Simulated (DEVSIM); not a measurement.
Device: In0.49Ga0.51P n-p junction from an implanted or diffused profile, at 300 K.

| layer (left to right) | material | thickness (μm) | Na (cm⁻³) | τn (s) | τp (s) |
|---|---|---|---|---|---|
| 1 | In0.49Ga0.51P | 14.0 | 3.8e14 | 1.6e-9 | 1.6e-9 |

Added donor profile: 1.5e17 cm⁻³ × exp(−(x − 0 μm)²/(2·(0.22 μm)²)). Left contact: ohmic. Right contact: ohmic. Voltage is applied to the left contact. Recombination: SRH at mid-gap. Mobility is constant in doping.

Constants are typed, rounded textbook-type inputs, not results; the design itself was drawn at random and stands for no fabricated device. Values at 300 K.

```csv
parameter,In0.49Ga0.51P
gap (eV),1.89
affinity (eV),4
permittivity,11.8
Nc (cm⁻³),9e17
Nv (cm⁻³),1.3e19
μn (cm²/Vs),1500
μp (cm²/Vs),80
```

Simulated with DEVSIM: 1D drift-diffusion, Boltzmann statistics, complete ionisation; no tunnelling, impact ionisation, image-force lowering or self-heating.

Question: Give the dark reverse current.

Answer: 
```json
[
 {"V (V)": "0.04", "J (A/cm²)": "1.6e-13"},
 {"V (V)": "0.10", "J (A/cm²)": "3.3e-13"},
 {"V (V)": "0.20", "J (A/cm²)": "5.6e-13"},
 {"V (V)": "0.30", "J (A/cm²)": "7.8e-13"},
 {"V (V)": "0.40", "J (A/cm²)": "9.8e-13"},
 {"V (V)": "0.60", "J (A/cm²)": "1.4e-12"},
 {"V (V)": "0.80", "J (A/cm²)": "1.7e-12"},
 {"V (V)": "1.00", "J (A/cm²)": "2.0e-12"},
 {"V (V)": "1.30", "J (A/cm²)": "2.5e-12"},
 {"V (V)": "1.60", "J (A/cm²)": "2.9e-12"},
 {"V (V)": "2.00", "J (A/cm²)": "3.5e-12"}
]
```
